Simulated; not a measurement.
Consider Ni in the fcc (Cu type) structure (space group Fm-3m, No. 225; a = 3.5188 Å; ferromagnetic).

(Cell as relaxed with PBE.)

Levels (PAW, earlier PAW set): PBE (420 eV, spin-orbit coupling left out); r2SCAN (500 eV, scalar-relativistic without spin-orbit coupling).

Each level relaxes its own structure.

```json
[
 {"base": "volume per atom", "PBE": "10.89 Å³", "r2SCAN": "10.53 Å³"},
 {"base": "lattice parameter a", "PBE": "3.519 Å", "r2SCAN": "3.480 Å"},
 {"base": "band gap", "PBE": "zero", "r2SCAN": "zero"},
 {"base": "largest site moment", "PBE": "0.67 μB", "r2SCAN": "0.81 μB"}
]
```

It is then changed as follows: a fraction x = 0.25 of the Ni sites is given to Cu, ordered in a cell of 4 atoms (starting symmetry Pmmm) and fully relaxed.

| quantity | PBE | r2SCAN |
|---|---|---|
| mixing energy (to 0.01 eV only: unlike meshes or grids) | +0.03 eV/atom | +0.04 eV/atom |
| shortest interatomic distance | 2.461 Å | 2.436 Å |
| magnetic state | ferromagnetic | ferromagnetic |
| largest site moment | 0.59 μB | 0.76 μB |

PBE's mixing energy lies 0.01 eV/atom below r2SCAN's; PBE's shortest interatomic distance lies 0.0257 Å above r2SCAN's (1.1 %); PBE's largest site moment lies 0.17 μB below r2SCAN's; the two agree on the magnetic state. Neither level is exact; r2SCAN is the comparison here, not a measurement.

The magnetic state is the one reached from the starting moments; the real material's order can differ, and small cells can't hold many antiferromagnetic ones. Each cell is one ordered arrangement of few atoms, which overstates ordering effects compared with a random alloy. Stability against distortions was not tested. Spin-polarised in the final run: PBE CuNi3, PBE base, r2SCAN CuNi3 and r2SCAN base; the other runs are not.
